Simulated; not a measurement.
Start of a relaxation of MoSe2 on TaS2 (TaS2 trigonal-prismatic (1H); MoSe2 trigonal-prismatic (1H); layers strained to one cell):

```xyz
6
Lattice="3.3128 0.0000 0.0000 -1.6564 2.8690 0.0000 0.0000 0.0000 27.5800" Properties=species:S:1:pos:R:3 pbc="T T T"
S      1.6564     0.9563     9.0000
Ta     0.0000     1.9127    10.5700
S      1.6564     0.9563    12.1400
Se     1.6564     0.9563    15.2400
Mo     0.0000     1.9127    16.9100
Se     1.6564     0.9563    18.5800
```

Level of theory: PBE (plane waves to 420 eV, PAW). Spin–orbit coupling is left out; the runs are not spin-polarised. Its k-point mesh 15×15×1, Fermi–Dirac width 0.05 eV. A dipole correction is on.

Without a dispersion term the force test is met over a range of spacings. Held fixed: the whole cell; free forces relaxed under 0.012 eV/Å.

Task: What does it relax into, and how much energy is released?

Result: The energy falls by 0.160 eV, and the end has space group P3m1, which the start had and the run cannot lower; the largest move of an atom within the cell is 0.636 Å (Se6).

```xyz
6
Lattice="3.3128 0.0000 0.0000 -1.6564 2.8690 0.0000 0.0000 0.0000 27.5800" Properties=species:S:1:pos:R:3 pbc="T T T"
S      1.6564     0.9563     8.3653
Ta     0.0000     1.9127     9.9358
S      1.6564     0.9563    11.5080
Se     1.6564     0.9563    15.8714
Mo     0.0000     1.9127    17.5438
Se     1.6564     0.9563    19.2156
```
